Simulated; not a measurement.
Surface energy of the (111) surface of C49 TiSi2 in its 1x1 cell (cut with top plane Si + Ti, bottom plane Si + Ti), with Ti 0.11 Å further out than Si within each of these planes in the ideal cut, worked from total energies, which count from the potentials' own zero.

All values below come from PBE (plane waves to 420 eV, PAW).

Model: 30-atom slab, Si20Ti10, 11.7 Å thick at the start, 8x6x1 mesh, Fermi-Dirac 0.1 eV, dipole correction, all atoms relaxed; start symmetry kept, larger cells not searched; no spin, no spin-orbit, no U.

```tsv
quantity	value
slab, Si20Ti10	-37722.6355 eV
bulk cell, Si4Ti2, on the slab's in-plane mesh	-7545.9653 eV
area of one face	34.748 Å²
```

**Question.** What surface energy follows, as the mean over the slab's two faces?

**Answer.** the slab holds N = 5 bulk cells, so E(slab) − N·E(bulk) = 7.191 eV. Divided by 2A = 69.50 Å² this is 103.5 meV/Å², and with 1 eV/Å² = 16.02 J/m², γ = 1.66 J/m².
